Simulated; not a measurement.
## Worked sum: energy of one form of C over another

Subject: the energy of one form of C over another. The value is E(A) − E(B), in meV per atom.

A: C (Pm-3n), 46 atoms in the cell; this is a structure built by hand that this text hasn't matched to a measured one. Conventional cell: a = b = c = 6.6717 Å, α = β = γ = 90.00°.

B: C (graphite, P6₃/mmc), 4 atoms in the cell. Conventional cell: a = 2.465 Å, b = 2.465 Å, c = 6.741 Å, α = 90.00°, β = 90.00°, γ = 120.00°.

Method: PAW, neutral cells at 0 K with nuclei at rest, on structures from PBE+D3(BJ). The program runs with its PAW set soft_1. Other levels take these structures. The lattices are those relaxed with PBE+D3(BJ), so at other levels the solids can be strained, which adds to the spread. Larger cells are relaxed from a start prepared with the learned potential CHGNet, on a coarser mesh till forces fall under 0.03 eV/Å, which some starts already meet. No phonons were computed, so the higher form may be unstable once its symmetry is let go.

Total energies of the cells in eV, at zero smearing width. They compare only within one column; the weights balance every element.

```
cell             atoms  weight     r2SCAN+D4           LDA
---------------  -----  ------  ------------  ------------
A: C (Pm-3n)        46      +1  -11568.70536  -11170.51419
B: C (graphite)      4   −23/2   -1006.95900    -971.92984
```

r2SCAN+D4: (-11568.70536) − 23/2 × (-1006.95900) = 11.323 eV; dividing by 46 atoms gives 246 meV/atom.

LDA: (-11170.51419) − 23/2 × (-971.92984) = 6.679 eV; dividing by 46 atoms gives 145 meV/atom.

What follows from the r2SCAN+D4 value: Against the thermal energy at 300 K, k_BT = 25.9 meV, the difference of 246.2 meV per atom is 9.5 k_BT. To turn the order at 1000 K, where k_BT = 86.2 meV, the higher one would need 2.9 k_B per atom more entropy.
